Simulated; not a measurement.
**How the lattice parameter c of ZnS (P3m1, No. 156, 32 atoms in the cell; start mp-556950; a measured phase of this formula has another space group) moves with the method**

No measured value is used here.

```
level (code)           value (Å)
---------------------  ---------
LDA              48.978
PBE              50.324
PBEsol           49.524
r²SCAN           49.828
r²SCAN+rVV10     49.642
```

PBE: the relaxation could not lower the start's symmetry, so the cell can be a saddle point above a distorted one. Cutoffs differ between the levels. The program's density-functional and Hartree–Fock values are scalar-relativistic unless marked +SOC, with PAW data made under PBE.

A start named mp-… is a Materials Project structure, which need not be a measured phase.

The program is a quantum-chemistry and plane-wave code.
